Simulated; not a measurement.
```
CELL_PARAMETERS angstrom
      3.61773     0.00000     0.00000
     -1.80887     3.13305     0.00000
      0.00000     0.00000    32.90000
ATOMIC_POSITIONS crystal
  S  0.66667 0.33333 0.27785
  Hf 0.00000 0.00000 0.32209
  S  0.33333 0.66667 0.36622
  S  0.66667 0.33333 0.45588
  Hf 0.33333 0.66667 0.50000
  S  0.00000 0.00000 0.54411
  S  0.66667 0.33333 0.63379
  Hf 0.00000 0.00000 0.67792
  S  0.33333 0.66667 0.72214
```

Levels used, each named beside its values: PBE+D3(BJ) (plane waves to 420 eV, PAW); PBE+D3(BJ) with spin-orbit coupling (plane waves to 420 eV, PAW). Geometries and values that name no level are of the first. Values not marked SOC have no spin–orbit coupling; PBE gaps are too small against experiment. Its k-point mesh 9×9×1, Fermi–Dirac width 0.01 eV. A dipole correction is on.

Task: Name the layers and their stacking, and give its gap.

Result: 3 layers of HfS2, started at antiparallel, shifted by (1/3,2/3) (HfS2 octahedral (1T); facing atoms over hollows or bridges).
The step of the vacuum level across the stack (top less bottom) is -0.09 eV, the PBE gap over the mesh and listed points off it comes out as 1.10 eV, indirect (lowest direct gap 1.96 eV) and the valence and conduction edges under the vacuum level of the lower face is 6.35 and 5.25 eV. The PBE+SOC gap at the same geometry comes out as 1.04 eV.
